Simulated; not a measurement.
The parent structure is Mg₂Ge in the anti-fluorite structure (space group Fm-3m, No. 225; a = 6.421 Å).

Now apply this change: cell and atoms relaxed at a pressure of 3 GPa.

Levels (PAW): PBE (420 eV, no spin-orbit coupling); HSE06 (420 eV, no spin-orbit coupling); PBE+SOC (420 eV, with spin-orbit coupling).

At the geometry relaxed with PBE, these levels gave the following band gaps, in shuffled order: (a) 0.49 eV, (b) 0.05 eV, (c) 0.12 eV.

### Question
Match each gap to its level.

### Answer
(a) HSE06; (b) PBE+SOC; (c) PBE.

Single points use the geometry relaxed with PBE. HSE06 was sampled on its mesh, a few special points and the semilocal edge points, so its gap is an upper bound. Differences between runs with and without spin-orbit coupling are approximate. Load acts through the strain it causes; cell and atoms are relaxed under it. Whether these cells are dynamically stable was not tested. A zero or small gap of Mg2Ge can be the functional's error rather than a property of the material.
